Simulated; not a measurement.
Take PtGe (space group Pnma, No. 62; a = 5.772 Å, b = 3.713 Å, c = 6.129 Å) as the base.

Structures relaxed with Kohn–Sham DFT with the r2SCAN functional, run with PAW and 500 eV plane waves, no spin-orbit coupling.

Base:

Simulated powder pattern, Cu Kα1, λ = 1.54056 Å (kinematic, ideal powder, no thermal factors, no anomalous dispersion; the 10 strongest lines at most, above 2 %, up to 2θ = 90°):

```
2θ (°)  I/Imax (%)    hkl
------  ----------  -----
28.07           69  (011)
29.12           19  (002)
30.96           26  (200)
41.24           57  (112)
42.28          100  (211)
43.02           32  (202)
47.15           24  (103)
49.03           27  (020)
50.98           19  (013)
84.96           20  (314)
```

Now apply this change: Ir takes the place of Pt on all its sites; the structure is relaxed again.

**Question.** How do the reflections move or split?

**Answer.** 
Simulated powder pattern, Cu Kα1, λ = 1.54056 Å (kinematic, ideal powder, no thermal factors, no anomalous dispersion; the 10 strongest lines at most, above 2 %, up to 2θ = 90°):

```tsv
2θ (°)	I/Imax (%)	hkl
28.38	27	(002)
28.71	75	(011)
32.12	23	(200)
32.99	18	(111)
41.53	34	(112)
43.39	44	(202)
43.62	100	(211)
50.46	33	(013)
51.06	25	(020)
69.20	23	(222)
```

The indices refer to each structure's own conventional cell; one index is shown for lines that coincide.

Stability against distortions was not tested. All final runs are without spin polarisation.
